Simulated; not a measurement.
**Hypothetical diamond Y: response to strain**

The parent structure is Y in the diamond structure (space group Fd-3m, No. 227; a = 7.100 Å; a hypothetical phase, not in the database extracts checked; relaxed with 0.1 eV smearing). Axes: x, y, z lie along the cube axes.

Strains are applied to the cell and any free atomic positions relax; under biaxial strain the out-of-plane vector relaxes too.

Level of theory: PBE, no SOC.

Notes on the quantities. pressure: mean of the normal stresses, compression positive; energy relative to the base: free energy F.

```csv
case,volume per atom,pressure,energy relative to the base
base,44.73 Å³,0.0 GPa,0 meV/atom
"biaxial strain +1.86 %, plane normal [110], relaxed out of plane",30.76 Å³,8.6 GPa,-0.620 eV/atom
"biaxial strain +2.05 %, plane normal [110], relaxed out of plane",30.85 Å³,8.5 GPa,-0.629 eV/atom
isotropic strain −1.46 %,42.80 Å³,0.4 GPa,+2.2 meV/atom
uniaxial strain ε_yy = −3.76 %,43.05 Å³,0.3 GPa,-4.3 meV/atom
uniaxial strain ε_zz = +2.56 %,45.88 Å³,-0.2 GPa,-1.9 meV/atom
```

A biaxial case was relaxed in a doubled cell and then solved in the primitive one. No phonon test of stability was made. All final runs are without spin polarisation. Under biaxial strain +1.86 %, plane normal [110], relaxed out of plane, biaxial strain +2.05 %, plane normal [110], relaxed out of plane and uniaxial strain ε_yy = −3.76 % and more the cell ends below the base's energy or with stress of the wrong sign: the atoms slid into a distortion or the cell is elastically unstable, so the base is not a stable minimum at this level. Y has a high density of states at the Fermi level and may be magnetic at this level.
